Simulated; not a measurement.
```
CELL_PARAMETERS angstrom
      2.98359     0.00000     0.00000
     -1.49179     2.58386     0.00000
      0.00000     0.00000    29.50252
ATOMIC_POSITIONS crystal
  Nb 0.00000 0.00000 0.00000
  Nb 0.33333 0.66667 0.08356
  Nb 0.66667 0.33333 0.16678
  Nb 0.00000 0.00000 0.25000
  Nb 0.33333 0.66667 0.33322
  Nb 0.66667 0.33333 0.41644
  Nb 0.00000 0.00000 0.50000
  Nb 0.66667 0.33333 0.58356
  Nb 0.33333 0.66667 0.66678
  Nb 0.00000 0.00000 0.75000
  Nb 0.66667 0.33333 0.83322
  Nb 0.33333 0.66667 0.91644
```

Level of theory: PBE (plane waves to 420 eV, PAW). Scalar-relativistic, without spin–orbit coupling; the runs are not spin-polarised. Its k-point mesh 27×27×4, Fermi–Dirac width 0.1 eV. The atoms and the cell height were relaxed, with the in-plane cell held at that of the unfaulted stack, which leaves an in-plane stress of about 2.5 GPa.

This stack holds planar faults. Which, and at what energy over the unfaulted stack at the same in-plane cell?

2 × twin boundary in 3C of Nb (a hypothetical fcc parent; Nb is bcc in nature), layers hccccchccccc; about 30 mJ/m² each, for faults only six layers apart and with the in-plane cell held.
